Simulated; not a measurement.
Start from Mg2Si (space group Fm-3m, No. 225; a = 6.3379 Å). Axes: x, y, z lie along the cube axes.

The values are results of DFT with r2SCAN, PAW potentials and a 500 eV plane-wave cutoff, no spin-orbit coupling, not measurements.

Base values:

| Property | Result |
|---|---|
| Valley order | X along ⟨100⟩ 0.45 eV; L along ⟨111⟩ 1.76 eV |
| Shortest interatomic distance | 2.744 Å |

The change: biaxial strain −1.08 %, plane normal [111], relaxed out of plane (Cartesian); in-plane vectors clamped, the third vector and the atoms free.

**Question.** What does the calculation give for the valley order and shortest interatomic distance after the change?

**Answer.** The valley order (the lowest conduction-band minima on the path, energy above the VBM, named in the base's zone) goes from X along ⟨100⟩ 0.45 eV; L along ⟨111⟩ 1.76 eV to X along [010] 0.38 eV; L along [1-1-1] 1.76 eV; the shortest interatomic distance shrinks by 0.0235 Å to 2.721 Å.

The levels and masses belong to the bands next to the band gap. No phonon test of stability was made.
